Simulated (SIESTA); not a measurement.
SIESTA is run on a sheet of SnS2 (3 atoms in the cell), and the run fails. The aim is a self-consistent single point with DFT, GGA revPBE, numerical atomic orbitals TZP, PseudoDojo PBE standard norm-conserving potentials (rewritten from UPF to PSML).

The input file:

```
# files in the folder: Sn.psml S.psml (PseudoDojo PBE standard)
SystemName  SnS2
SystemLabel SnS2

NumberOfAtoms                3
NumberOfSpecies              2
%block ChemicalSpeciesLabel
  1 50 Sn
  2 16 S
%endblock ChemicalSpeciesLabel
LatticeConstant              1.0 Ang
%block LatticeVectors
     3.647537000    0.000000000    0.000000000
    -1.823769000    3.158860000    0.000000000
     0.000000000    0.000000000   16.936299000
%endblock LatticeVectors
AtomicCoordinatesFormat      Fractional
%block AtomicCoordinatesAndAtomicSpecies
     0.000000000    0.000000000    0.500000000  1
     0.333333000    0.666667000    0.586687000  2
     0.666667000    0.333333000    0.413313000  2
%endblock AtomicCoordinatesAndAtomicSpecies

XC.functional                GGA
XC.authors                   revPBE
PAO.BasisSize                TZP
PAO.EnergyShift              0.01 Ry
PAO.SplitNorm                0.001
PAO.SplitTailNorm            false
MeshCutoff                   300 Ry
%block kgrid.MonkhorstPack
    8   0   0  0.0
    0   8   0  0.0
    0   0   1  0.0
%endblock kgrid.MonkhorstPack
OccupationFunction           MP
OccupationMPOrder            0
ElectronicTemperature        0.1 eV

MaxSCFIterations             150
SCF.Mixer.Method             Pulay
SCF.Mixer.Weight             0.1
SCF.Mixer.History            8
SCF.DM.Tolerance             1.0E-04
Diag.ParallelOverK           true
WriteForces                  true
Charge.Mulliken              end
```

Output (repeated stretches shortened):

```
reinit: Reading from file input.fdf

reinit: System Name: SnS2
reinit: System Label: SnS2

coor:   Atomic-coordinates input format  =     Fractional

siesta: Atomic coordinates (Bohr) and species
siesta:      0.00000   0.00000  16.00248  1        1
siesta:     -0.00000   3.97959  18.77690  2        2
siesta:      3.44643   1.98979  13.22807  2        3

   [... lines left out ...]
 Kpoints in:           40 . Kpoints trimmed:           37

siesta: k-grid: Number of k-points = 37
siesta: k-points from Monkhorst-Pack grid
siesta: k-cutoff (effective) =     8.468 Ang
siesta: k-point supercell and displacements
siesta: k-grid:     8     0     0      0.000
siesta: k-grid:     0     8     0      0.000
siesta: k-grid:     0     0     1      0.000

diag: Algorithm                                     = D&C
diag: Parallel over k                               =   F
diag: Use parallel 2D distribution                  =   F
diag: Parallel block-size                           = 57
diag: Parallel distribution                         =     1 x     1
diag: Used triangular part                          = Lower
diag: Absolute tolerance                            =  0.100E-15
diag: Orthogonalization factor                      =  0.100E-05
diag: Memory factor                                 =  1.0000

superc: Internal auxiliary supercell:     7 x     7 x     1  =      49
superc: Number of atoms, orbitals, and projectors:    147   2744   3332

                        Single-point calculation

superc: Internal auxiliary supercell:     7 x     7 x     1  =      49
superc: Number of atoms, orbitals, and projectors:    147   2744   3332

outcell: Unit cell vectors (Ang):
        3.647537    0.000000    0.000000
       -1.823769    3.158860    0.000000
        0.000000    0.000000   16.936299

outcell: Cell vector modules (Ang)   :    3.647537    3.647538   16.936299
outcell: Cell angles (23,13,12) (deg):     90.0000     90.0000    120.0000
outcell: Cell volume (Ang**3)        :    195.1410
new_DM -- step:     1
Initializing Density Matrix...

Attempting to read DM from file... Failed...
DM filled with atomic data:

InitMesh: MESH = 36 x 36 x 180 = 233280
InitMesh: Mesh cutoff (required, used) =   300.000   312.184 Ry
          32
cdiag: Error in Cholesky factorisation
cdiag: Error in Cholesky factorisation
Stopping Program from Node:    0
Stopping Program from Node:    0
```

Question: Read the log: what does the program object to, and what is the fix?

Answer: The fault is a split norm that is too small; here the program stops on it instead of giving results. To fix it, use the usual split norm. The program stopped with an error.

An input that runs soundly differs in these lines (not the only fix; some lines may just follow from the change or write a value another way):
```diff
-PAO.SplitNorm                0.001
-PAO.SplitTailNorm            false
```

With that input, the run converged in 9 iterations: free energy E − TS -2744.7972 eV; top of the valence band (on the code's own zero) -5.78 eV; gap on the k-point mesh 1.68 eV; pressure averaged over the cell with its vacuum 1.65 GPa; largest force (vector length) 0.581 eV/Å (DFT, GGA revPBE, numerical atomic orbitals TZP, PseudoDojo PBE standard norm-conserving potentials (rewritten from UPF to PSML)).

On the sound input: the starting cell was generated: these elements placed on a structure prototype, without a prior relaxation; it need not be a known phase or ordering of this composition. Its lattice was rescaled in the plane by a random factor within 2.5 % of one. Values carry the incompleteness of an atom-centred basis.
